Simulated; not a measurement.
A junction of BeTe and MgSe (zinc blende or diamond type) with the (110) plane, the lattice of Ge, plain interfaces has a valence offset of -1.50 eV and a conduction offset of -0.74 eV (MgSe less BeTe; cell of 7/7 layers).

Plane-wave PAW runs of the program at 420 eV without spin–orbit coupling: superlattices relaxed at PBE give the line-up of the potential, and HSE06 the edges of the strained bulks, on coarser meshes and at the points of PBE's edges. Conduction edges are the lowest valleys, and lattices are PBE's, which mostly lie over measured ones. Materials are held in the type named, stable or not, and perovskites are cubic and untilted by symmetry.

The pair is picked from cases where an offset moves by 0.05 eV or more; larger jumps than 0.2 eV per 1 % of strain, or 0.6 eV, are left out as doubtful line-ups.

Problem. How do they change on going to the lattice of MgSe, all else kept?

Solution. The valence offset moves by -0.30 eV to -1.80 eV, and the conduction offset moves by -0.06 eV to -0.80 eV.
